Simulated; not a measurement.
A structure of Au 3C slid on a slip plane off equilibrium:

```xyz
9
Lattice="2.9396 0.0000 0.0000 -1.4698 2.5458 0.0000 0.0000 0.6789 21.6015" Properties=species:S:1:pos:R:3 pbc="T T T"
Au     0.0000     0.0000     0.0000
Au     0.0000     1.6972     2.4002
Au     0.0000     3.3944     4.8003
Au     0.0000     0.0000     7.2005
Au     0.0000     1.6972     9.6007
Au     0.0000     3.3944    12.0008
Au     0.0000     0.0000    14.4010
Au     0.0000     1.6972    16.8012
Au     0.0000     3.3944    19.2013
```

Computed with PBE (plane waves to 420 eV, PAW). Spin–orbit coupling is left out. Its k-point mesh 21×21×3, Fermi–Dirac width 0.05 eV.

Q: What forces act on the atoms (eV/Å, in the order given)?

A: 
```tsv
atom	Fx	Fy	Fz
Au1	0.000	-0.072	0.237
Au2	0.000	0.026	0.022
Au3	0.000	0.001	0.003
Au4	0.000	0.000	0.002
Au5	0.000	0.000	0.000
Au6	0.000	0.000	-0.002
Au7	0.000	-0.001	-0.003
Au8	0.000	-0.026	-0.022
Au9	0.000	0.072	-0.237
```
